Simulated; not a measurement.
NaF under a change: biaxial strain +3.00 %, plane normal [001], relaxed out of plane

Consider NaF in the rock salt structure (space group Fm-3m, No. 225; a = 4.7012 Å). Axes: x, y, z lie along the cube axes.

One thing is altered: tensile biaxial strain of 3.00 % in the plane normal to [001], as in epitaxy on a mismatched substrate; the out-of-plane cell vector and the atoms relax.

Computed with plane-wave PAW DFT at the PBE level (unnamed code 420 eV), scalar-relativistic without spin-orbit coupling. Γ-centred 12×12×12 mesh, Fermi–Dirac width 0.05 eV.

| quantity | base | changed | shift |
|---|---|---|---|
| volume per atom | 12.99 Å³ | 13.59 Å³ | +0.60 Å³ |
| space group | Fm-3m (No. 225) | I4/mmm (No. 139) | – |
| shortest interatomic distance | 2.351 Å | 2.318 Å | -0.0323 Å |
| energy relative to the base (free energy F) | 0 meV/atom | +6.5 meV/atom | +6.5 meV/atom |
| pressure (mean of the normal stresses, compression positive) | 0.00 GPa | -1.65 GPa | -1.65 GPa |
| band gap | 6.09 eV | 5.86 eV | -0.23 eV |
| gap character | direct at Γ | direct at Γ | – |
| electron mass | 0.56 mₑ (at Γ) | 0.57 mₑ (at Γ) | – |
| valence-band top at Γ (three highest levels, from the VBM) | 0.00, 0.00, 0.00 eV | 0.00, 0.00, -0.01 eV | – |
| out-of-plane strain | – | -1.37 % | – |
| ratio −ε⊥/ε∥ | – | 0.46 | – |
| mean in-plane stress (compression positive) | – | -2.5 GPa | – |

Final structure (turned so that z lies along the plane normal):

```
CELL_PARAMETERS angstrom
      3.42396     0.00000     0.00000
      0.00000     3.42396     0.00000
      1.71198    -1.71198     2.31830
ATOMIC_POSITIONS crystal
  Na 0.00000 0.00000 0.00000
  F  0.50000 0.50000 0.00000
```

Masses are band curvatures over ±0.01 Å⁻¹ around the edge. Whether these cells are dynamically stable was not tested. k-point labels follow each cell's own Brillouin zone.
